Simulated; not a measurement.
**Li, response to strain**

Consider Li in the bcc (W type) structure (space group Im-3m, No. 229; relaxed with 0.1 eV smearing).

```xyz
1
Lattice="-1.7174 1.7174 1.7174 1.7174 -1.7174 1.7174 1.7174 1.7174 -1.7174" Properties=species:S:1:pos:R:3 pbc="T T T"
Li     0.0000     0.0000     0.0000
```

Cartesian axes are those of the cell as printed.

Strains are applied to the cell and any free atomic positions relax; under biaxial strain the out-of-plane vector relaxes too.

Calculations: PBE/PAW, without spin-orbit coupling, earlier PAW set.

Notes on the quantities. energy relative to the base: free energy F; pressure: mean of the normal stresses, compression positive.

| variant | volume per atom | space group | energy relative to the base | pressure |
|---|---|---|---|---|
| base | 20.26 Å³ | Im-3m (No. 229) | 0 meV/atom | 0.0 GPa |
| biaxial strain −2.19 %, plane normal [001], relaxed out of plane | 20.23 Å³ | I4/mmm (No. 139) | +0.1 meV/atom | 0.0 GPa |
| biaxial strain +0.68 %, plane normal [001], relaxed out of plane | 20.29 Å³ | I4/mmm (No. 139) | 0.0 meV/atom | 0.0 GPa |
| biaxial strain +0.76 %, plane normal [001], relaxed out of plane | 20.30 Å³ | I4/mmm (No. 139) | 0.0 meV/atom | 0.0 GPa |
| biaxial strain −0.46 %, plane normal [111], relaxed out of plane | 20.12 Å³ | R-3m (No. 166) | +0.1 meV/atom | 0.1 GPa |
| isotropic strain +5.60 % | 23.86 Å³ | Im-3m (No. 229) | +22 meV/atom | -1.7 GPa |
| uniaxial strain ε_yy = −5.68 % | 19.11 Å³ | I4/mmm (No. 139) | +3.4 meV/atom | 0.9 GPa |
| uniaxial strain ε_yy = −1.11 % | 20.04 Å³ | I4/mmm (No. 139) | +0.1 meV/atom | ___ |
| uniaxial strain ε_yy = −0.74 % | 20.11 Å³ | I4/mmm (No. 139) | +0.1 meV/atom | 0.1 GPa |
| tensor shear ε_xz = +0.63 % | 20.26 Å³ | Fmmm (No. 69) | +0.1 meV/atom | 0.0 GPa |

### Question
Complete the table.

### Answer

- uniaxial strain ε_yy = −1.11 %, pressure: 0.2 GPa

Stability against distortions was not tested.
